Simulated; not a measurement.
# MoSe2 under a change: Mo → Ru

Base system: MoSe2 in the 2H-MoS2 type structure (space group P6_3/mmc, No. 194; a = 3.2277 Å, c = 12.3457 Å; layered, stacked along the Cartesian z axis).

Modification: every Mo is replaced by Ru; the structure is relaxed again.

Calculations: PBEsol-D3(BJ), without spin-orbit coupling, earlier PAW set. Γ-centred 16×16×4 mesh, Fermi–Dirac width 0.05 eV, for the changed cell.

| quantity | base | changed | shift |
|---|---|---|---|
| volume per atom | 18.56 Å³ | 18.45 Å³ | -0.116 Å³ |
| lattice parameter a | 3.228 Å | 3.350 Å | +0.1228 Å |
| c/a ratio | 3.825 | 3.398 | -0.427 |
| space group | P6_3/mmc (No. 194) | P6_3/mmc (No. 194) | – |
| shortest interatomic distance | 2.503 Å | 2.464 Å | -0.0383 Å |
| band gap | 0.54 eV | zero | – |

Final structure:

```
CELL_PARAMETERS angstrom
      3.35041     0.00000     0.00000
     -1.67521     2.90154     0.00000
      0.00000     0.00000    11.38619
ATOMIC_POSITIONS crystal
  Ru 0.33333 0.66667 0.25000
  Ru 0.66667 0.33333 0.75000
  Se 0.33333 0.66667 0.61590
  Se 0.66667 0.33333 0.11590
  Se 0.66667 0.33333 0.38410
  Se 0.33333 0.66667 0.88410
```

No phonon test of stability was made. As relaxed here, RuSe2 is a hypothetical phase, not in the database extracts checked. All final runs are without spin polarisation. RuSe2 has a high density of states at the Fermi level and may be magnetic at this level.
